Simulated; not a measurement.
The reference is HfB$_{2}$ (space group P6/mmm, No. 191; a = 3.1278 Å, c = 3.4461 Å; relaxed with 0.1 eV smearing). Axes: x lies along a and z along c of the hexagonal cell.

Level of theory: PBEsol (PAW; 420 eV plane waves; no spin-orbit coupling).

Base values:

| Property | Value |
|---|---|
| Shortest interatomic distance | 1.806 Å |
| Pressure | 0.0 GPa |
| Band gap | zero |

The change: biaxial strain −1.50 %, plane normal [001], relaxed out of plane (Cartesian); in-plane vectors clamped, the third vector and the atoms free.

Task: What does the calculation give for the shortest interatomic distance after the change?

Result: The shortest interatomic distance shrinks by 0.027 Å, from 1.806 Å to 1.779 Å.

Task: What happens to the pressure?

Result: The pressure (mean of the normal stresses, compression positive) goes from zero to 6.5 GPa.

Task: What does the calculation give for the out-of-plane strain after the change?

Result: The out-of-plane strain amounts to +0.84 %.

Task: What does the calculation give for the band gap after the change?

Result: The band gap is still zero.

Whether these cells are dynamically stable was not tested. The final runs are not spin-polarised.
